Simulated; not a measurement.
A computed series for KF: response to strain

The reference is KF in the rock salt structure (space group Fm-3m, No. 225; a = 5.421 Å). Axes: x, y, z lie along the cube axes.

Strains are applied to the cell and any free atomic positions relax; under biaxial strain the out-of-plane vector relaxes too.

Level of theory: plane-wave PAW DFT at the PBE level (unnamed code 420 eV), no spin-orbit coupling.

Candidates:
(a) biaxial strain −2.00 %, plane normal [001], relaxed out of plane
(b) biaxial strain −3.00 %, plane normal [001], relaxed out of plane
(c) biaxial strain +0.50 %, plane normal [001], relaxed out of plane

Notes on the quantities. in-plane stress: mean in-plane stress (compression positive).

Task: Order them by in-plane stress, lowest first.

Result: (c) biaxial strain +0.50 %, plane normal [001], relaxed out of plane (-0.3 GPa), (a) biaxial strain −2.00 %, plane normal [001], relaxed out of plane (+1.5 GPa), (b) biaxial strain −3.00 %, plane normal [001], relaxed out of plane (+2.5 GPa)

Whether these cells are dynamically stable was not tested.
